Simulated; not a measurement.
Band structure of a (111) slab of La (cut from a parent of space group no. 194; 6 atoms in the cell).

```xyz
6
Lattice="6.5142 0.0000 0.0000 3.2571 6.3893 0.0000 0.0000 0.0000 14.4930" Properties=species:S:1:pos:R:3 pbc="T T T"
La     5.5549     1.3612     4.9795
La     3.4181     4.2902     5.9331
La     2.3094     0.8185     6.7865
La     6.6603     3.7115     7.7203
La     5.5565     0.2489     8.5776
La     3.3717     3.1886     9.4820
```

Method: PBE, PAW files (plane waves).

Settings: basis.ecutwfc = 420 eV; kpoints.mp_grid.grid = 6 5 1; hamiltonian.xc = pbe; hamiltonian.pseudopotentials = {kind: paw} (the program's default PAW files); scf.occupations.method = methfessel_paxton; scf.occupations.width = 0.272 eV; kpoints.band_path.npoints = 6; efield.axis = 3; efield.dipole_correction = true.

The starting cell was generated: these elements placed on a structure prototype, without a prior relaxation; it need not be a known phase or ordering of this composition. The slab is cut from that crystal, and its faces are unrelaxed. Its atoms were displaced at random.

The points, in fractions of the reciprocal lattice vectors, are Γ (0, 0, 0), X (-0.630, -0.315, 0), A1 (-0.370, -0.685, 0) and Y (0, -0.5, 0). X and A1 are equivalent by time reversal and a reciprocal lattice vector, so their levels are the same.

Levels in eV from the Fermi level, bands 30 to 37:
```json
[
 {"point": "Γ", "30": "-0.36", "31": "-0.12", "32": "-0.09", "33": "0.07", "34": "0.18", "35": "0.21", "36": "0.27", "37": "0.42"},
 {"point": "X", "30": "-0.52", "31": "-0.38", "32": "-0.23", "33": "-0.17", "34": "-0.01", "35": "0.11", "36": "0.32", "37": "0.48"},
 {"point": "A1", "30": "-0.52", "31": "-0.38", "32": "-0.23", "33": "-0.17", "34": "-0.01", "35": "0.11", "36": "0.32", "37": "0.48"},
 {"point": "Y", "30": "-0.45", "31": "-0.32", "32": "-0.28", "33": "-0.21", "34": "0.21", "35": "0.23", "36": "0.30", "37": "0.34"}
]
```

Bands cross the Fermi level along this path, so the cell is metallic at this level.

Keys are those of the program.
